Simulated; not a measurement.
We look at the energy of the reaction as written. Reaction: 2 Te (P3₁21) + Mo (bcc) → cell A. Negative: the products are lower in energy.

Cell A: a layer of MoTe2 (P6₃/mmc), 3 atoms, hexagonal cell of 3.50 Å (10.6 Å²), symmetry P-6m2, 3.6 Å thick under 16 Å of vacuum, in-plane vectors held at the crystal's; planes from bottom to top: Te | Mo | Te; all atoms within 0.5 Å of the crystal's sites, so no reconstruction; spin state with PBE: run without spin, k-point mesh 10×10×1.
```
CELL_PARAMETERS angstrom
      3.49675     0.00000     0.00000
     -1.74837     3.02827     0.00000
      0.00000     0.00000    19.34773
ATOMIC_POSITIONS crystal
  Te 0.33333 0.66667 0.40596
  Mo 0.66667 0.33333 0.50000
  Te 0.33333 0.66667 0.59404
```

Reference: Te (P3₁21), 3 atoms in the cell; metallic (partly filled levels) with PBE, k-point mesh 12×12×6 on the run's own vectors. Conventional cell: a = b = 4.3171 Å, c = 5.9673 Å, α = β = 90.00°, γ = 120.00°.

Reference: Mo (bcc, Im-3m), 1 atom in the cell; spin state with PBE: run without spin, k-point mesh 26×26×26 on the run's own vectors. Conventional cell: a = 3.1308 Å, b = 3.1308 Å, c = 3.1308 Å, α = 90.00°, β = 90.00°, γ = 90.00°.

All numbers come from an electronic-structure code, plane waves with PAW, its PAW set soft_1, cutoff 420 eV, 500 eV for r2SCAN. The structures are at rest with PBE+D3(BJ), within the held lattices; other levels are single points on them. HSE06 runs on coarser k-point meshes, mended by the PBE difference between the two meshes. Some cells are metallic or hold partly filled levels, where a hybrid on a coarse mesh is less sure. Neutral cells; Fermi-Dirac smearing of at most 0.10 eV in the solids, energies taken to zero width. The lattices are those relaxed with PBE+D3(BJ), so at other levels the solids can be strained, which adds to the spread. A dispersion term (D3(BJ), or D4 for r2SCAN) was computed beside these levels and is taken off wherever the name lacks it. No zero-point or thermal terms. The runs are scalar-relativistic, without spin-orbit coupling. No Hubbard U is applied. The state moves with the level: Te (P3₁21) is free of partly filled levels with HSE06 but metallic or partly filled with PBE.

Question: Estimate the value that r2SCAN returns for this input.

Answer: -0.90 eV, for 2 Te (P3₁21) + Mo (bcc) → cell A.

Question: What do the other levels give, and how wide is the spread?

Answer: 
| Level | value (eV) | less r2SCAN |
|---|---|---|
| PBE | -0.82 | 0.08 |
| PBE+D3(BJ) | -0.39 | 0.51 |
| r2SCAN+D4 | -0.75 | 0.15 |
| HSE06 | -1.06 | -0.16 |

The levels span 0.67 eV, from HSE06 (-1.06) to PBE+D3(BJ) (-0.39).
